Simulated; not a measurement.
**How the band gap of ZnS (P6₃mc, No. 186, 16 atoms in the cell; start COD 9000086; 8H stacking polytype, not the 2H wurtzite phase) moves with the method**

No measured value is used here.

```tsv
level (code)	value (eV)	cell (Å³/atom)
LDA	1.88 (direct)	19.71
PBE	2.13 (direct)	19.71
PBEsol	2.00 (direct)	19.71
r²SCAN	2.69 (direct)	19.71
r²SCAN+rVV10	2.72 (direct)	19.34
B3LYP (VWN-RPA form)	3.62 (direct)	19.71
r²SCAN0	4.37 (direct)	19.71
Hartree–Fock	10.25 (direct)	19.71
```

Computed values are for a static lattice.  B3LYP (VWN-RPA form), r²SCAN0, Hartree–Fock: the gap is read on the k mesh or supercell of the run alone and can be too large. Values are at the measured cell; r²SCAN+rVV10 at the level's own relaxed cell. Cutoffs and k meshes differ between the levels. The program's density-functional and Hartree–Fock values are scalar-relativistic unless marked +SOC, with PAW data made under PBE.

The program is a first-principles code.
